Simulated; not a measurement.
Rock-salt ZnO (high-pressure phase) was calculated with r²SCANh (PAW).

Settings: plane-wave cutoff 520 eV, 10×10×10 k mesh, Fermi–Dirac smearing 0.01 eV, scalar-relativistic PAW data made under PBE.

Results at a series of volumes:

| V (Å³/atom) | E − E_lowest (meV/atom) | P (GPa) |
|---|---|---|
| 9.146 | 16.80 | 11.56 |
| 9.386 | 4.11 | 5.46 |
| 9.627 | 0.00 | 0.13 |
| 9.741 | 0.71 | -2.15 |
| 9.868 | 3.36 | -4.52 |
| 10.108 | 13.28 | -8.59 |

Task: What bulk modulus B0 and pressure derivative B′ does a third-order Birch–Murnaghan fit give?

Result: V0 = 9.634 Å³/atom, B0 = 198 GPa, B′ = 4.4 (fit to the energies at full precision).

Note: the relaxation could not lower the start's symmetry, so the cell can be a saddle point above a distorted one.

The computed numbers hold no vibrational or temperature effects.

Cost on a shared machine: around 13 core-minutes (rough).
